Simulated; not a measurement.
For CsH (Pm-3m, No. 221, 2 atoms in the cell; start mp-632319; the CsCl-type structure, which CsH takes under pressure; at ambient pressure it has the rock-salt structure), PBEsol (plane waves, PAW) gives:

| Property | Result |
|---|---|
| lattice parameter a | 3.726 Å |
| enthalpy of formation | -0.182 eV/atom |

Problem. What does r²SCAN+rVV10 (plane waves, PAW) give for the same quantities?

Solution. 
- lattice constant a: 3.761 Å (goes up by 0.9 %)
- formation enthalpy: -0.300 eV/atom (moves by -0.118 eV/atom)

Changes are worked out from the printed values.

Unless a cell is named, each level is at its own relaxed cell (PBEsol 25.87, r²SCAN+rVV10 26.61 Å³/atom).

Caveats: the relaxation could not lower the start's symmetry, so the cell can be a saddle point above a distorted one (PBEsol, r²SCAN+rVV10). The program's density-functional and Hartree–Fock values are scalar-relativistic unless marked +SOC, with PAW data made under PBE.

A start named mp-… is a Materials Project structure, which need not be a measured phase.
